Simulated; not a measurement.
```xyz
40
Lattice="4.1504 0.0000 0.0000 0.0000 4.1504 0.0000 0.0000 0.0000 33.8019" Properties=species:S:1:pos:R:3 pbc="T T T"
Ba     0.0000     0.0000     0.0585
O      2.0752     2.0752     0.0585
Zr     2.0752     2.0752     2.1937
O      2.0752     0.0000     2.1924
O      0.0000     2.0752     2.1924
Ba     0.0000     0.0000     4.3302
O      2.0752     2.0752     4.3286
Zr     2.0752     2.0752     6.4654
O      2.0752     0.0000     6.4638
O      0.0000     2.0752     6.4638
Ba     0.0000     0.0000     8.6014
O      2.0752     2.0752     8.5999
Zr     2.0752     2.0752    10.7371
O      2.0752     0.0000    10.7354
O      0.0000     2.0752    10.7354
Ba     0.0000     0.0000    12.8732
O      2.0752     2.0752    12.8716
Zr     2.0752     2.0752    15.0092
O      2.0752     0.0000    15.0091
O      0.0000     2.0752    15.0091
Ba     0.0000     0.0000    17.1488
O      2.0752     2.0752    17.1417
Zr     2.0752     2.0752    19.2858
O      2.0752     0.0000    19.3118
O      0.0000     2.0752    19.3118
Sr     0.0000     0.0000    21.3697
O      2.0752     2.0752    21.3674
Hf     2.0752     2.0752    23.4439
O      2.0752     0.0000    23.4422
O      0.0000     2.0752    23.4422
Sr     0.0000     0.0000    25.5205
O      2.0752     2.0752    25.5182
Hf     2.0752     2.0752    27.5931
O      2.0752     0.0000    27.5911
O      0.0000     2.0752    27.5911
Sr     0.0000     0.0000    29.6687
O      2.0752     2.0752    29.6684
Hf     2.0752     2.0752    31.7363
O      2.0752     0.0000    31.7093
O      0.0000     2.0752    31.7093
```

These are PBE (plane waves to 420 eV, PAW) values and carry that method's errors. No spin–orbit coupling; PBE gaps are too small against experiment. Its k-point mesh 6×6×1, Fermi–Dirac width 0.01 eV.

### Question
This cell holds two materials in layers. Name them, and give its gap.

### Answer
A (001) superlattice of 5 unit cells of BaZrO3 and 3 of SrHfO3 (both in the cubic perovskite type), in-plane lattice that of SrHfO3; the cell holds Ba5O24Zr5Sr3Hf3 (SrHfO3 held in this type, which need not be the stable form; untilted, as the cell's symmetry holds it, where a distortion can lie lower; ending in P4mm with a mean c/a of 1.02, so no longer cubic).
strain of bulk BaZrO3 held on this lattice, in plane and along the normal: -1.82 %, then +1.05 %
PBE gap of the superlattice over the mesh and listed points off it: 3.19 eV
